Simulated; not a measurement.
Starting structure for O on the 1x1 (100) surface of beta Ga2O3 (cut with top plane Ga + 2 O), one in a 1x1 cell, started at the site 'top O'.

Host crystal: beta Ga2O3, with a band gap (PBE, scalar-relativistic without spin-orbit coupling).

```
CELL_PARAMETERS angstrom
      3.08342     0.00000     0.00000
      0.00000     5.87726     0.00000
      0.00000     0.00000    29.50000
ATOMIC_POSITIONS crystal
  O  0.50000 0.71473 0.32740
  O  0.50000 0.28361 0.32800
  Ga 0.00000 0.49961 0.33711
  Ga 0.50000 0.99844 0.35756
  O  0.00000 0.99641 0.39383
  O  0.00000 0.50340 0.40229
  Ga 0.50000 0.49755 0.43713
  Ga 0.00000 0.01015 0.46104
  O  0.50000 0.21809 0.46594
  O  0.50000 0.77578 0.46860
  O  0.00000 0.97675 0.53140
  O  0.00000 0.53445 0.53406
  Ga 0.50000 0.74239 0.53896
  Ga 0.00000 0.25499 0.56287
  O  0.50000 0.24913 0.59771
  O  0.50000 0.75613 0.60617
  Ga 0.00000 0.75409 0.64244
  Ga 0.50000 0.25292 0.66289
  O  0.00000 0.46892 0.67200
  O  0.00000 0.03780 0.67260
  O  0.00000 0.03780 0.71802
```

These are PBE (plane waves to 420 eV, PAW) values and carry that method's errors.

Slab: 21 atoms, 10.2 Å thick at the start under the adsorbate (thin: gaps and levels are the slab's own); k 6x4x1, smearing 0.01 eV, dipole-corrected; 10 atoms held, the rest relaxed; symmetry of the start imposed; spin-polarised, no spin-orbit, no U, no dispersion correction. Held atoms (counted from 1): 1, 2, 3, 4, 5, 6, 7, 8, 9, 10.

### Question
Which atoms move most when this structure relaxes, how far, and what energy is gained?

### Answer
the energy falls by 1.25 eV; the adsorbate paired with a surface O atom. The run ends with a moment of 0.0 μB a cell. At the end it is bonded to 2 Ga + O. In PBE it is, or lies within 0.03 eV of, the lowest of the starts that converged. Moves over a fifth of the largest (Å, atoms counted from 1):

```
atom    Δx     Δy     Δz
----  ----  -----  -----
O21   0.00   0.32  -0.17
Ga18  0.00   0.05   0.32
O20   0.00  -0.12  -0.29
Ga17  0.00  -0.20  -0.16
O15   0.00   0.04   0.15
Ga14  0.00  -0.04   0.12
O16   0.00  -0.04  -0.09
```

Path of the relaxation:

```csv
step,E − E_final (eV),largest force component (eV/Å)
1,1.247,5.143
2,0.766,2.874
3,0.360,1.178
4,0.135,1.121
5,0.052,0.936
6,0.017,0.340
8,0.000,0.060
9,0.000,0.024
```
